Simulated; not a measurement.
```xyz
12
Lattice="2.8551 0.0000 0.0000 -1.4275 2.4726 0.0000 0.0000 0.0000 28.2496" Properties=species:S:1:pos:R:3 pbc="T T T"
W      0.0000     0.0000     0.0000
W      0.0000     1.6484     2.3790
W      0.0000     3.2968     4.7285
W      0.0000     0.0000     7.0624
W      0.0000     1.6484     9.3963
W      0.0000     3.2968    11.7458
W      0.0000     0.0000    14.1248
W      0.0000     3.2968    16.5038
W      0.0000     1.6484    18.8533
W      0.0000     0.0000    21.1872
W      0.0000     3.2968    23.5211
W      0.0000     1.6484    25.8706
```

Method: PBE (plane waves to 420 eV, PAW). No spin–orbit coupling. In-plane lattice held at that of the unfaulted parent. Its k-point mesh 27×27×4, Fermi–Dirac width 0.1 eV.

Q: This stack holds a planar fault. Which, and at what energy?

A: 2 × twin boundary in 3C of W (hypothetical fcc tungsten; the stable form is bcc), layers hccccchccccc; about 160 mJ/m² each.
